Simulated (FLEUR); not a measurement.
A self-consistent single point of ZrC (Fm-3m, 2 atoms in the cell) with FLEUR.

Method of the run: PBE, all-electron FLAPW (FLEUR), scalar-relativistic valence with spin-orbit coupling in second variation run with FLEUR.

```xyz
2
Lattice="0.0000 2.3089 2.3089 2.3089 0.0000 2.3089 2.3089 2.3089 0.0000" Properties=species:S:1:pos:R:3 pbc="T T T"
Zr     0.0000     0.0000     0.0000
C      2.3089     2.3089     2.3089
```

Reference input (self-consistent single point, DFT, PBE, all-electron FLAPW (FLEUR), scalar-relativistic valence): Kmax = 4.1 1/bohr; GmaxXC = 16.4 1/bohr; xcFunctional = pbe; jspins = 1; l_soc = F; mode = gauss; fermiSmearingEnergy = 0.00734986 Htr; mesh (inpgen div1-3) = 10 10 10; inpgen gamma flag = true; Gmax = 16.4 1/bohr; numbands = 0; maxIterBroyd = 99. This run's input differs from it in these lines:

```diff
@@ -15,2 +15,3 @@
 &kpt div1=10 div2=10 div3=10 gamma=t /
+&soc 0.0 0.0 /
 &end /
@@ -28,5 +29,5 @@
       <magnetism jspins="1"/>
-      <soc l_soc="F" theta="0.0" phi="0.0" spav="F"/>
+      <soc l_soc="T" theta="0.0" phi="0.0" spav="F"/>
       <expertModes spex="0" secvar="F"/>
-      <geometryOptimization l_f="T" forcealpha="1.0" forcemix="BFGS" epsdisp="0.00001" epsforce="0.00001"/>
+      <geometryOptimization l_f="F" forcealpha="1.0" forcemix="BFGS" epsdisp="0.00001" epsforce="0.00001"/>
       <ldaU l_linMix="F" mixParam="0.05" spinf="1.0"/>
```

The program printed (abridged):

```
 Iteration:     1   Distance:      22.45408452 me/bohr^3
 Iteration:     2   Distance:      18.75177866 me/bohr^3
 Iteration:     3   Distance:       6.23457719 me/bohr^3
 Iteration:     4   Distance:       4.78746623 me/bohr^3
 Iteration:     5   Distance:       0.95947004 me/bohr^3
   [... 6 lines left out ...]
 Iteration:    12   Distance:       0.00023745 me/bohr^3
 Iteration:    13   Distance:       0.00011261 me/bohr^3
 Iteration:    14   Distance:       0.00001686 me/bohr^3
 Iteration:    15   Distance:       0.00000019 me/bohr^3
 Run finished successfully
 Stop message:
   all done

[file out, last iteration]
             iter=     15
[...]
          total density-effective poten   -5.8987569280E+03
          total charge density-energy d   -1.1982115388E+02
 Updated energy parameters for spin:           1
[...]
 fermi energy and band-weighting factors:

[...]
FERMIE:
          first approx. to ef    (T=0)  :   0.479612 htr   (energy of the highest occ. eigenvalue)
          number of occ. states  (T=0)  :       2298
          first approx. to seigv (T=0)  :  -5.695630 htr
          sum of weights of occ. states :  16.000000
          sum of semicore charge        :   0.000000 e
          fermi energy=   0.47934 har   work function= -13.04356 ev
          number of valence electrons=  32.00000
     band-weighting factor for spin=    1
     k-point=    1
   [... lines left out ...]
     k-point=   51
     k-point=   52
     k-point=   53
     k-point=   54
     k-point=   55
     k-point=   56
     k-point=   57
     k-point=   58
     k-point=   59
     k-point=   60
     k-point=   61
     k-point=   62
     k-point=   63
     k-point=   64
     k-point=   65
     k-point=   66
     k-point=   67
     k-point=   68
     k-point=   69
     k-point=   70
     k-point=   71
     k-point=   72
     k-point=   73
```

The run converged in 15 iterations. 

The starting cell has typed, rounded lattice constants, without a prior relaxation at this level. Its lattice was rescaled by a random factor within 2.5 % of one. Values depend on the basis (sphere radii, cutoffs, local orbitals), which need not be converged.

Cost on one core of a shared machine: roughly 30 s.
